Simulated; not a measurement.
Base system: BeSe in the zinc blende structure (space group F-43m, No. 216; a = 5.129 Å).

Modification: every lattice vector is shortened by 1.23 %; the atoms relax in the strained cell.

Levels (PAW): PBEsol (420 eV, no spin-orbit coupling); r2SCAN (500 eV, without spin-orbit coupling); HSE06 (420 eV, no spin-orbit coupling).

One geometry, relaxed with PBEsol, under each level:

Notes on the quantities. hole mass: degenerate bands, along [100].

```csv
level,band gap,lowest conduction level above the VBM at special points,electron mass,hole mass,pressure
PBEsol,2.38 eV,X 2.38 eV; U 3.59 eV; K 3.59 eV; L 4.43 eV,"0.82 mₑ along k, 0.26 mₑ across (at X)","0.24, 0.44, 0.44 mₑ (at Γ)",3.17 GPa
r2SCAN,3.00 eV,X 3.00 eV; U 4.20 eV; K 4.20 eV; L 5.11 eV,"0.82 mₑ along k, 0.26 mₑ across (at X)","0.26, 0.45, 0.45 mₑ (at Γ)",5.01 GPa
HSE06,3.36 eV,X 3.36 eV; U 4.60 eV; K 4.60 eV; Γ 5.82 eV,–,–,–
```

Single points use the geometry relaxed with PBEsol. Their cutoffs differ, which shifts pressures a little. HSE06 gaps are upper bounds (no full band path), and L was not computed with HSE06, so its place among the levels there is open. Effective masses come from finite differences of ±0.01 Å⁻¹. Along k means along the line from Γ to the band edge. No phonon test of stability was made.
